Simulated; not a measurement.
Input:

```yaml
crystal:
  lattice:
    - [3.77881, 0.00000, 0.00000]
    - [-1.88940, 3.27255, 0.00000]
    - [0.00000, 0.00000, 6.25230]
  atoms:
    - { symbol: Si, position: [0.33333, 0.66667, 0.00064] }
    - { symbol: Si, position: [0.66667, 0.33333, 0.50064] }
    - { symbol: Si, position: [0.33333, 0.66667, 0.37436] }
    - { symbol: Si, position: [0.66667, 0.33333, 0.87436] }
```

Calculation: r2SCAN with spin-orbit coupling, rigid bands (plane waves, PAW). Condition of this run: hydrostatic pressure of 3.6 GPa (compression positive) (the target of the relaxation). Cell: cell and atoms relaxed with PBEsol, then loaded as said.

**Question.** Predict the hole conductivity mass (n e² τ/σ) at 300 K, by direction if it differs.

**Answer.** 0.38 (x), 0.38 (y), 0.54 (z) mₑ.

**Question.** Predict the electron conductivity mass (n e² τ/σ) at 300 K, by direction if it differs.

**Answer.** 0.197 (x), 0.197 (y), 1.09 (z) mₑ.

**Question.** And the band gap?

**Answer.** 0.50 eV at this level; semilocal functionals usually fall short of the measured gap.

Rigid bands, one relaxation time for all states, no polarons. Geometry: cell and atoms relaxed with PBEsol.

Si under load (space group P6_3/mmc) is not the form stable at room temperature and pressure; it is a metastable, high-pressure, high- or low-temperature or hypothetical form.
